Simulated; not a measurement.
A computed series for PbS: response to strain

Consider PbS in the rock salt structure (space group Fm-3m, No. 225; a = 6.009 Å).

Strains are applied to the cell and any free atomic positions relax.

The values are results of PBE, scalar-relativistic without spin-orbit coupling, not measurements.

Notes on the quantities. energy relative to the base: free energy F.

```json
[
 {"variant": "base", "pressure": "0.00 GPa", "electron mass": "0.16 mₑ (at L)", "energy relative to the base": "0 meV/atom", "volume per atom": "27.12 Å³", "band gap": "0.49 eV"},
 {"variant": "isotropic strain −3.00 %", "pressure": "5.86 GPa", "electron mass": "0.054 mₑ along k, 0.15 mₑ across (at L)", "energy relative to the base": "+40 meV/atom", "volume per atom": "24.75 Å³", "band gap": "0.15 eV"},
 {"variant": "isotropic strain −1.50 %", "pressure": "2.64 GPa", "electron mass": "0.11 mₑ along k, 0.16 mₑ across (at L)", "energy relative to the base": "+9.5 meV/atom", "volume per atom": "25.92 Å³", "band gap": "0.33 eV"},
 {"variant": "isotropic strain −1.00 %", "pressure": "1.70 GPa", "electron mass": "0.13 mₑ along k, 0.16 mₑ across (at L)", "energy relative to the base": "+4.2 meV/atom", "volume per atom": "26.31 Å³", "band gap": "0.39 eV"},
 {"variant": "isotropic strain −0.50 %", "pressure": "0.82 GPa", "electron mass": "0.14 mₑ along k, 0.16 mₑ across (at L)", "energy relative to the base": "+1.0 meV/atom", "volume per atom": "26.72 Å³", "band gap": "0.44 eV"},
 {"variant": "isotropic strain +0.50 %", "pressure": "-0.77 GPa", "electron mass": "0.16 mₑ (at L)", "energy relative to the base": "+1.0 meV/atom", "volume per atom": "27.53 Å³", "band gap": "0.54 eV"},
 {"variant": "isotropic strain +1.00 %", "pressure": "-1.48 GPa", "electron mass": "0.18 mₑ along k, 0.16 mₑ across (at L)", "energy relative to the base": "+3.9 meV/atom", "volume per atom": "27.94 Å³", "band gap": "0.59 eV"},
 {"variant": "isotropic strain +1.50 %", "pressure": "-2.14 GPa", "electron mass": "0.19 mₑ along k, 0.16 mₑ across (at L)", "energy relative to the base": "+8.6 meV/atom", "volume per atom": "28.36 Å³", "band gap": "0.63 eV"},
 {"variant": "isotropic strain +2.00 %", "pressure": "-2.76 GPa", "electron mass": "0.20 mₑ along k, 0.16 mₑ across (at L)", "energy relative to the base": "+15 meV/atom", "volume per atom": "28.78 Å³", "band gap": "0.67 eV"},
 {"variant": "isotropic strain +2.50 %", "pressure": "-3.33 GPa", "electron mass": "0.21 mₑ along k, 0.16 mₑ across (at L)", "energy relative to the base": "+23 meV/atom", "volume per atom": "29.21 Å³", "band gap": "0.71 eV"}
]
```

With Pb present, leaving out spin-orbit coupling can change the band edges. Masses are band curvatures over ±0.01 Å⁻¹ around the edge. Along k means along the line from Γ to the band edge. No phonon test of stability was made. The zero or small gap of PbS under isotropic strain −3.00 % can change with the level of theory.
